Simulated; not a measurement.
A periodic model of amorphous Si₃₀N₄₄Hf₃:

```
Hf3N44Si30
1.0
    9.52687    -0.15420     0.03013
   -0.15420     9.60168     0.20860
    0.03013     0.20860     9.51929
Si N Hf
30 44 3
Direct
  0.94858   0.28846   0.19489
  0.03424   0.69630   0.78917
  0.70981   0.34796   0.71369
  0.42142   0.91460   0.89189
  0.74011   0.39695   0.02078
  0.21393   0.94986   0.64531
  0.24890   0.35469   0.03928
  0.97636   0.04149   0.42322
  0.91111   0.15512   0.91310
  0.75204   0.68095   0.10041
  0.40660   0.08449   0.40182
  0.40748   0.38295   0.75320
  0.96172   0.74981   0.55004
  0.68996   0.07859   0.45549
  0.79966   0.85304   0.28457
  0.95747   0.16976   0.63792
  0.50330   0.86476   0.60649
  0.33104   0.84115   0.19123
  0.12980   0.38070   0.74046
  0.18262   0.12536   0.90245
  0.20068   0.32372   0.46374
  0.02872   0.86955   0.05992
  0.90206   0.44473   0.47445
  0.55643   0.65717   0.37868
  0.19685   0.08796   0.22437
  0.36556   0.51832   0.25786
  0.64037   0.35326   0.31420
  0.61265   0.10460   0.76119
  0.44778   0.62754   0.96460
  0.01650   0.54053   0.00333
  0.27594   0.00376   0.81022
  0.37824   0.79160   0.02671
  0.92556   0.86739   0.41493
  0.56451   0.71612   0.54058
  0.70705   0.99946   0.29596
  0.52242   0.48391   0.34638
  0.13807   0.77499   0.64337
  0.72543   0.44633   0.85071
  0.35857   0.94978   0.52861
  0.55593   0.04153   0.92766
  0.62230   0.00358   0.61244
  0.79360   0.17343   0.76750
  0.61114   0.32337   0.13678
  0.54061   0.26808   0.71673
  0.02110   0.02199   0.95820
  0.62444   0.66687   0.98090
  0.69499   0.70425   0.27489
  0.06502   0.72142   0.96635
  0.01060   0.59784   0.47634
  0.02318   0.13737   0.26887
  0.84970   0.13353   0.49959
  0.37260   0.69796   0.31170
  0.03117   0.33165   0.55655
  0.87406   0.73262   0.70962
  0.84303   0.24110   0.04883
  0.26541   0.18397   0.37606
  0.24876   0.17415   0.07029
  0.40743   0.00229   0.24050
  0.83499   0.36861   0.31903
  0.27679   0.40829   0.61417
  0.56345   0.19381   0.39424
  0.86287   0.82919   0.11908
  0.75239   0.44903   0.57164
  0.48418   0.80963   0.77333
  0.35795   0.49743   0.08135
  0.08144   0.39744   0.09768
  0.21967   0.46417   0.35041
  0.04915   0.21921   0.79852
  0.05753   0.51797   0.82050
  0.44981   0.54252   0.80614
  0.85011   0.53634   0.07411
  0.16117   0.90594   0.18743
  0.27018   0.31970   0.86204
  0.07917   0.04837   0.57879
  0.23252   0.61936   0.49646
  0.58961   0.10662   0.13787
  0.65892   0.64407   0.75457
```

Methods: PBE, scalar-relativistic without spin-orbit coupling; r2SCAN, scalar-relativistic without spin-orbit coupling; HSE06, scalar-relativistic without spin-orbit coupling. Neutral PBE cell, which sets geometry, pressure and energy: sampling: a 2×2×2 Γ-centred mesh; Fermi-Dirac width 0.02 eV; no spin polarisation. Exact exchange is cut at the faces of this 10 Å cell, which leaves hybrid gaps a finite-size error.

A CHGNet melt-quench gave the starting glass, which DFT then relaxed. N atoms were pushed apart during the dynamics, to hinder bonds among them. The hot cell started wider than the set density and was brought back towards it in steps. It is the lowest in DFT energy of 2 quenches. It is a model cell: composition and starting density were chosen by hand, and all elements were melted together. No dispersion term was used. The quench was far faster than any real one, so the model tends to hold more defects than a real film. Values belong to this one cell and scatter from quench to quench. The volume was held where the preparation left it and the shape relaxed.

Task: Give the pressure and the spacing of the highest filled and lowest empty levels.

Result: 
```json
{
  "Pressure on a 2×2×2 Γ-centred mesh": "0.92 GPa",
  "Largest force and stress component on that mesh (the relaxation ran on the zone centre alone)": "0.09 eV/Å and 1.1 GPa",
  "Gap between localised states on a 2×2×2 Γ-centred mesh (PBE)": "2.19 eV",
  "Gap between localised states at the zone centre (PBE)": "2.30 eV",
  "Gap between localised states at the zone centre (r2SCAN)": "2.66 eV",
  "Gap between localised states at the zone centre (HSE06)": "3.59 eV",
  "Distance between the nearest levels spread over more than a fifth of the atoms or a third of the atoms of their main element (six at least) (PBE, zone centre)": "3.06 eV"
}
```

Task: At PBE and the zone centre, how localised are the states just below and above the Fermi level (participation number: the atoms over which a state spreads)?

Result: The highest filled state is spread over 6.3 atoms' worth, largest on N46, with weights by element (charge in smoothed Voronoi cells) N 0.89, Si 0.10, Hf 0.02. The lowest empty state is spread over 3.0 atoms' worth, largest on Hf75, with weights by element (charge in smoothed Voronoi cells) Hf 0.57, N 0.31, Si 0.13.

At PBE the levels at both edges of the gap are localised (band-tail or defect states), and the nearest spread-out levels lie 3.1 eV apart at the zone centre.

Bonds are counted up to Si-Si 2.60 Å, Si-N 2.26 Å, Si-Hf 2.89 Å, N-N 1.70 Å, N-Hf 2.71 Å, Hf-Hf 3.34 Å. Two cations that share two anions don't count as bonded, nor two that share one unless they lie closer than Si-Si 2.38 Å, Si-Hf 2.81 Å, Hf-Hf 3.25 Å.

Added carriers, by the program with PBE, scalar-relativistic without spin-orbit coupling on the zone centre alone. Charged cells keep the cell fixed and stand in a uniform background, with no image correction, at a width of 0.01 eV; where the count is odd the moment is locked at 1 μB, unless the neutral cell bore moments. Each starts from the undistorted neutral geometry alone. PBE's self-interaction favours spread-out carriers, so it can miss traps that a hybrid finds.

Task: What happens at PBE when the cell takes an extra electron and the atoms relax?

Result: Relaxation lowers the charged cell by 0.19 eV. The largest moves are Hf75 0.10 Å, N67 0.09 Å, N49 0.07 Å, N60 0.07 Å. The level that holds the added charge spreads over 3.3 atoms' worth, most on Hf75 (weight 0.54): a localised (trapped) carrier, which neighbours of that atom can share. No bond crosses its cut-off with a change of over 0.15 Å (metal-metal contacts aside). Made neutral again at that geometry, the cell lies +0.30 eV from the neutral start.

Task: What happens at PBE when the cell takes a hole and the atoms relax?

Result: Relaxation lowers the charged cell by 0.16 eV. The largest moves are N63 0.10 Å, Hf77 0.08 Å, N38 0.08 Å, N70 0.06 Å. The level that was emptied spreads over 9.6 atoms' worth, most on N46 (weight 0.21): a partly localised carrier. No bond crosses its cut-off with a change of over 0.15 Å (metal-metal contacts aside). Made neutral again at that geometry, the cell lies +0.22 eV from the neutral start.
